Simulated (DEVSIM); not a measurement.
Device: Pd/ZrO2/p-In0.53Ga0.47As capacitor, at 500 K.

```csv
layer (left to right),material,thickness (nm),Na (cm⁻³)
1,ZrO2,11.0,-
2,In0.53Ga0.47As,15000,1.5e15
```

Metal gate on the left, work function 5.2 eV. Fixed charge at the semiconductor interface 0 cm⁻² (in units of +e); no interface traps.

This is a model device: material constants are rounded textbook-type values typed into the input, and sizes, dopings and lifetimes were drawn at random. Values at 300 K; Nc and Nv go as T^1.5, mobilities as T to minus their exponent, the gap by Varshni's rule with the affinity fixed.

```tsv
parameter	ZrO2	In0.53Ga0.47As
gap (eV)	5.7	0.74
affinity (eV)	2.6	4.51
permittivity	25	13.9
Nc (cm⁻³)	-	2.1e17
Nv (cm⁻³)	-	7.7e18
Varshni α (eV/K)	-	0.00035
Varshni β (K)	-	190
```

DEVSIM, 1D Poisson equation in equilibrium, Boltzmann statistics, complete ionisation; no quantum confinement or tunnelling. Metal contacts follow the ideal Schottky-Mott rule: no Fermi-level pinning, no interface dipoles.

Problem. Tabulate band edges, carrier densities and field at 0.4 V on the gate.

Solution. Energies count from the Fermi level of the right contact; mesh points crowd at the junctions.

| x (μm) | Ec (eV) | Ev (eV) | n (cm⁻³) | p (cm⁻³) | field (V/cm) |
|---|---|---|---|---|---|
| 0.000 | 2.200 | -3.500 | < 1e2 | < 1e2 | -15 |
| 0.001641 | 2.200 | -3.500 | < 1e2 | < 1e2 | -15 |
| 0.004925 | 2.200 | -3.500 | < 1e2 | < 1e2 | -15 |
| 0.008796 | 2.200 | -3.500 | < 1e2 | < 1e2 | -15 |
| 0.01108 | 0.290 | -0.387 | 5.4e14 | 2.1e15 | -28 |
| 0.01294 | 0.290 | -0.388 | 5.4e14 | 2.1e15 | -27 |
| 0.01785 | 0.290 | -0.388 | 5.4e14 | 2.1e15 | -26 |
| 0.03791 | 0.290 | -0.388 | 5.4e14 | 2.1e15 | -22 |
| 0.08236 | 0.290 | -0.388 | 5.4e14 | 2.1e15 | -15 |
| 0.1910 | 0.290 | -0.388 | 5.4e14 | 2.0e15 | ≈ 0 |
| 0.4777 | 0.290 | -0.388 | 5.4e14 | 2.0e15 | ≈ 0 |
| 1.650 | 0.290 | -0.388 | 5.4e14 | 2.0e15 | ≈ 0 |
| 4.105 | 0.290 | -0.388 | 5.4e14 | 2.0e15 | ≈ 0 |
| 9.668 | 0.290 | -0.388 | 5.4e14 | 2.0e15 | ≈ 0 |
| 13.49 | 0.290 | -0.388 | 5.4e14 | 2.0e15 | ≈ 0 |
| 14.42 | 0.290 | -0.388 | 5.4e14 | 2.0e15 | ≈ 0 |
| 14.78 | 0.290 | -0.388 | 5.4e14 | 2.0e15 | ≈ 0 |
| 14.92 | 0.290 | -0.388 | 5.4e14 | 2.0e15 | ≈ 0 |
| 14.99 | 0.290 | -0.388 | 5.4e14 | 2.0e15 | ≈ 0 |
| 15.00 | 0.290 | -0.388 | 5.4e14 | 2.0e15 | ≈ 0 |
| 15.01 | 0.290 | -0.388 | 5.4e14 | 2.0e15 | ≈ 0 |
| 15.01 | 0.290 | -0.388 | 5.4e14 | 2.0e15 | ≈ 0 |
